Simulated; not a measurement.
**Cs: response to strain**

Consider Cs in the bcc (W type) structure (space group Im-3m, No. 229; a = 6.275 Å). Axes: x, y, z lie along the cube axes.

Strains are applied to the cell and any free atomic positions relax; under biaxial strain the out-of-plane vector relaxes too; under stress the whole cell relaxes.

Calculations: r2SCAN/PAW, scalar-relativistic without spin-orbit coupling.

Notes on the quantities. pressure: mean of the normal stresses, compression positive; energy relative to the base: free energy F.

```csv
case,pressure,space group,volume per atom,energy relative to the base
base,0.0 GPa,Im-3m (No. 229),123.55 Å³,0 meV/atom
"biaxial strain −2.84 %, plane normal [001], relaxed out of plane",0.0 GPa,I4/mmm (No. 139),121.94 Å³,+0.7 meV/atom
isotropic strain +2.48 %,-0.1 GPa,Im-3m (No. 229),132.98 Å³,+4.0 meV/atom
isotropic strain +2.76 %,-0.1 GPa,Im-3m (No. 229),134.07 Å³,+4.9 meV/atom
uniaxial strain ε_yy = −0.19 %,0.0 GPa,I4/mmm (No. 139),123.32 Å³,0.0 meV/atom
"uniaxial stress, 2 GPa compression along z",–,I4/mmm (No. 139),98.61 Å³,+187 meV/atom
```

The base's k-mesh is 11×11×11. Beyond what the load breaks, stability against distortions was not tested. All final runs are without spin polarisation. Under uniaxial stress, 2 GPa compression along z the cell changed shape so far that it is another structure.
